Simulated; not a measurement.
## Point defects in AlV2C

The reference is a 16-atom supercell of AlV₂C (space group P6_3/mmc, No. 194; a = 2.8777 Å, c = 13.0252 Å) at its relaxed geometry.

One neutral defect a cell, atoms relaxed at fixed cell.

Computed with PBEsol, without spin-orbit coupling.

```tsv
change	pressure	largest displacement of a host atom from its site in the perfect cell
perfect supercell	0.0 GPa	–
Al on a V site (antisite)	2.3 GPa	0.08 Å
V vacancy, symmetric start	-1.2 GPa	0.10 Å
H interstitial (started 1.97 Å from the nearest host atom), symmetric start	1.2 GPa	0.08 Å
C on a Al site (antisite)	-9.6 GPa	0.71 Å
```

The magnetic state is the one reached from the starting moments; the real material's order can differ, and small cells can't hold many antiferromagnetic ones. In so small a cell the defect repeats every few ångströms: this is an ordered compound, not a dilute defect. Defects with a symmetric start kept the site's symmetry and may sit on a saddle; the others started slightly shaken. Starting moments died away, wholly or in part, for Al on a V site (antisite), the base, V vacancy and H interstitial (started 1.97 Å from the nearest host atom) and more; another magnetic solution may exist. Spin-polarised in the final run: Al on a V site (antisite), V vacancy, H interstitial (started 1.97 Å from the nearest host atom) and C on a Al site (antisite); the other runs are not.
